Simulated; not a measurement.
## A slab of composition YC (8 atoms a cell, 7.6 Å from the lowest to the highest atom), a constructed model, named by its composition alone, at the in-plane lattice given

Calculation: PBE (plane waves to 420 eV, PAW).

Model: 8-atom slab, 12x8x1 mesh, Fermi-Dirac 0.1 eV, dipole correction, 4 atoms held, the rest relaxed; started from hand-built positions of the bare slab, free host atoms shaken by 0.03 Å; no spin, no spin-orbit, no U.

End structure:

```
CELL_PARAMETERS angstrom
      3.55810     0.00000     0.00000
     -3.55810     3.55810     0.00000
      0.00000     0.00000    26.50000
ATOMIC_POSITIONS crystal
  C  0.00000 0.00000 0.39683
  C  0.00000 0.50000 0.30189
  C  0.99950 0.99969 0.58558
  C  0.99980 0.49986 0.49329
  Y  0.00000 0.00000 0.30189
  Y  0.00000 0.50000 0.39683
  Y  0.99987 0.99992 0.49299
  Y  0.99968 0.49979 0.58926
```

```json
{
 "work_function_of_the_top_face": "3.61 eV",
 "cost": "very roughly 5 core-minutes"
}
```
